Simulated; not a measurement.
```
Re
1.0
    2.77640     0.00000     0.00000
   -1.38820     2.40443     0.00000
    0.00000     0.00000    26.88253
Re
12
Direct
  0.00000   0.00000   0.00000
  0.33333   0.66667   0.08329
  0.00000   0.00000   0.16668
  0.33333   0.66667   0.25000
  0.00000   0.00000   0.33332
  0.33333   0.66667   0.41671
  0.00000   0.00000   0.50000
  0.66667   0.33333   0.58329
  0.00000   0.00000   0.66668
  0.66667   0.33333   0.75000
  0.00000   0.00000   0.83332
  0.66667   0.33333   0.91671
```

Method: PBE (plane waves to 420 eV, PAW). Scalar-relativistic, without spin–orbit coupling. Its k-point mesh 27×27×4, Fermi–Dirac width 0.1 eV.

### Question
This stack holds a planar fault. Which, and at what energy?

### Answer
2 × I1 fault in 2H of Re, layers chhhhhchhhhh; about 45 mJ/m² each.
